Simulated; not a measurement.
The reference is Be in the hcp (Mg type) structure (space group P6_3/mmc, No. 194; a = 2.263 Å, c = 3.566 Å; relaxed with 0.1 eV smearing). Axes: x lies along a and z along c of the hexagonal cell.

Level of theory: plane-wave PAW DFT at the PBE level (unnamed code 420 eV), without spin-orbit coupling.

Strains are applied to the cell and any free atomic positions relax; under biaxial strain the out-of-plane vector relaxes too.

One change was made to it. Results:

| quantity | base | after |
|---|---|---|
| pressure (mean of the normal stresses, compression positive) | 0.0 GPa | 1.7 GPa |
| band gap | zero | zero |

Task: Which change produced these results?
(A) biaxial strain +2.38 %, plane normal [001], relaxed out of plane
(B) tensor shear ε_xy = −0.46 %
(C) isotropic strain −5.21 %
(D) strain tensor (xx, yy, zz, yz, xz, xy) = (−1.18, −0.95, +0.64, −0.02, +0.13, +0.13) %
(E) uniaxial strain ε_zz = −0.83 %

Result: D, strain tensor (xx, yy, zz, yz, xz, xy) = (−1.18, −0.95, +0.64, −0.02, +0.13, +0.13) %. For comparison, the pressure in the other runs: biaxial strain +2.38 %, plane normal [001], relaxed out of plane gives -4.8 GPa; uniaxial strain ε_zz = −0.83 % gives 1.1 GPa; tensor shear ε_xy = −0.46 % gives 0.0 GPa; isotropic strain −5.21 % gives 25.8 GPa.

Stability against distortions was not tested.
